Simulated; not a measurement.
Most stable of the computed structures of the (110) surface of 3C silicon carbide against the chemical potentials. Δμ(H) counts from half an H2 molecule at 0 K; Δμ(Si) runs from -0.41 eV (C-rich) to 0 (Si-rich), a span set by the bulk's formation energy. Candidates: H on 3 of 4 dangling bonds, none on a one-bond C at depth 0.0 Å [spin, 1.0 μB a cell]; H on every dangling bond; no caps [spin start, no net moment]; H on 3 of 4 dangling bonds, none on a one-bond Si at depth 0.0 Å [spin, 1.0 μB a cell]. Reservoirs: Si: silicon, C: graphite. These are constructed structures in small cells; real faces may alloy, dewet or reconstruct in larger ones, and not all known structures of the face are among them. Slabs of about 14 Å with all that they carry, Fermi-Dirac smearing of 0.025 eV. Bottom of the slabs: built like the top, H on every dangling bond, free. Relaxed from the named starts with such symmetry as they have, on meshes of like density; energies extrapolated to zero smearing; no spin-orbit coupling, no U. Spin-polarised runs, if any, are marked in brackets, and their order is one that fits the cell; the others ran without spin.

Computed with PBE (plane waves to 420 eV, PAW).

```csv
Δμ(H) (eV),Δμ(Si) = -0.41 eV,Δμ(Si) = -0.30 eV,Δμ(Si) = -0.20 eV,Δμ(Si) = -0.10 eV,Δμ(Si) = 0.00 eV
-2.0,no caps,no caps,no caps,no caps,no caps
-1.5,no caps,no caps,no caps,no caps,no caps
-1.0,H on every dangling bond,H on every dangling bond,H on every dangling bond,H on every dangling bond,H on every dangling bond
-0.5,H on every dangling bond,H on every dangling bond,H on every dangling bond,H on every dangling bond,H on every dangling bond
0.0,H on every dangling bond,H on every dangling bond,H on every dangling bond,H on every dangling bond,H on every dangling bond
```

Every candidate has as many Si as C atoms, so Δμ(Si) doesn't change their order; only Δμ(H) does.
